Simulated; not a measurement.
# Effect of uniaxial strain ε_zz = −2.50 % on HgSe

Start from HgSe in the zinc blende structure (space group F-43m, No. 216; a = 6.063 Å). Axes: x, y, z lie along the cube axes.

Now apply this change: uniaxial strain ε_zz = −2.50 %, all other strain components held at zero, atoms relaxed at fixed cell.

Level of theory: LDA (PAW; 420 eV plane waves; scalar-relativistic without spin-orbit coupling). k-mesh 9×9×9 (Γ-centred); smearing 0.05 eV (Fermi–Dirac).

- Volume per atom: 27.16 Å³ (base 27.86 Å³)
- Shortest interatomic distance: 2.604 Å (base 2.625 Å)
- Energy relative to the base (free energy F): +3.8 meV/atom
- Pressure (mean of the normal stresses, compression positive): 1.6 GPa (base 0.0 GPa)
- Band gap: zero (base zero)
- Valley order (the lowest conduction-band minima on the path, energy above the VBM, named in the base's zone): Γ 0.05 eV; L along [1-11] 0.94 eV
- Stress (xx, yy, zz, yz, xz, xy; compression positive): (1.4, 1.4, 1.8, 0.0, 0.0, 0.0) GPa (rough)

Without a gap, meshes like the base's 9×9×9 leave anisotropic stresses uncertain by several tenths of a GPa, and small strain energies with them. With Hg present, leaving out spin-orbit coupling can change the band edges. No phonon test of stability was made. The final runs are not spin-polarised. Gaps under 0.05 eV, about the width of the smearing, are given as zero. The zero or small gap of HgSe can change with the level of theory.
